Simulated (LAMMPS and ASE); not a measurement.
Interatomic potentials scored against PBE on 5 thermal frames of Ta (bcc), 54 atoms, from DFT MD at 300 K and 0 GPa (started from the crystal; by its diffusion the run was solid).

Reference: DFT, PBE, plane waves, the unnamed code's default PAW set, run with the unnamed code at one k-point, whose own sampling error enters the misses (most for metals); rms force 0.48 eV/Å, static pressure -0.2 GPa, which carries the basis error of a finite cutoff. Potentials ran in LAMMPS and ASE. The MPtrj networks were trained on PBE and PBE+U, and their training set holds relaxations of crystals, many of these compositions among them. Potentials trained on another functional, or fitted to measurement, also carry the gap between that and the reference.

- Ta_param.pod: classical MD, LAMMPS pair style pod, file Ta_param.pod
- CHGNet r2SCAN: CHGNet transfer-learned on r2SCAN data
- SNAP Ta06A.snap: classical MD, LAMMPS pair style snap, file Ta06A.snap
- EAM-type CuTa.eam.alloy: classical MD, LAMMPS pair style eam/alloy, file CuTa.eam.alloy
- fitted Lennard-Jones: Lennard-Jones 12-6 pair potential, with sigma and epsilon fitted to these very forces
- MEAM library.meam-Ta: classical MD, LAMMPS pair style meam, file library.meam (library.meam-Ta)
- SevenNet-l3i5: SevenNet-l3i5, trained on MPtrj
- CHGNet 0.3.0: CHGNet 0.3.0, trained on MPtrj (PBE and PBE+U)
- SevenNet-0: SevenNet-0, trained on MPtrj

```json
[
 {"potential": "Ta_param.pod", "force RMSE (eV/Å)": "0.16", "RMSE over rms force": "0.34", "force correlation": "…", "relative energy RMSE (meV/atom)": "0.94", "static pressure miss (GPa)": "-2.7"},
 {"potential": "CHGNet r2SCAN", "force RMSE (eV/Å)": "0.34", "RMSE over rms force": "0.72", "force correlation": "0.95", "relative energy RMSE (meV/atom)": "2.1", "static pressure miss (GPa)": "…"},
 {"potential": "SNAP Ta06A.snap", "force RMSE (eV/Å)": "0.087", "RMSE over rms force": "0.18", "force correlation": "0.98", "relative energy RMSE (meV/atom)": "0.78", "static pressure miss (GPa)": "-1.5"},
 {"potential": "EAM-type CuTa.eam.alloy", "force RMSE (eV/Å)": "0.13", "RMSE over rms force": "0.27", "force correlation": "0.96", "relative energy RMSE (meV/atom)": "0.23", "static pressure miss (GPa)": "…"},
 {"potential": "fitted Lennard-Jones", "force RMSE (eV/Å)": "0.17", "RMSE over rms force": "0.36", "force correlation": "0.93", "relative energy RMSE (meV/atom)": "0.70", "static pressure miss (GPa)": "+10.0"},
 {"potential": "MEAM library.meam-Ta", "force RMSE (eV/Å)": "0.30", "RMSE over rms force": "0.62", "force correlation": "0.81", "relative energy RMSE (meV/atom)": "1.9", "static pressure miss (GPa)": "-2.8"},
 {"potential": "SevenNet-l3i5", "force RMSE (eV/Å)": "0.12", "RMSE over rms force": "0.26", "force correlation": "0.98", "relative energy RMSE (meV/atom)": "0.60", "static pressure miss (GPa)": "+0.2"},
 {"potential": "CHGNet 0.3.0", "force RMSE (eV/Å)": "0.24", "RMSE over rms force": "0.51", "force correlation": "0.96", "relative energy RMSE (meV/atom)": "1.4", "static pressure miss (GPa)": "…"},
 {"potential": "SevenNet-0", "force RMSE (eV/Å)": "0.23", "RMSE over rms force": "0.47", "force correlation": "0.98", "relative energy RMSE (meV/atom)": "1.4", "static pressure miss (GPa)": "-0.4"}
]
```

Problem. Fill in the missing entries.

Solution. 
- CHGNet r2SCAN, static pressure miss (GPa): -0.7
- EAM-type CuTa.eam.alloy, static pressure miss (GPa): -3.4
- Ta_param.pod, force correlation: 0.95
- CHGNet 0.3.0, static pressure miss (GPa): +0.7
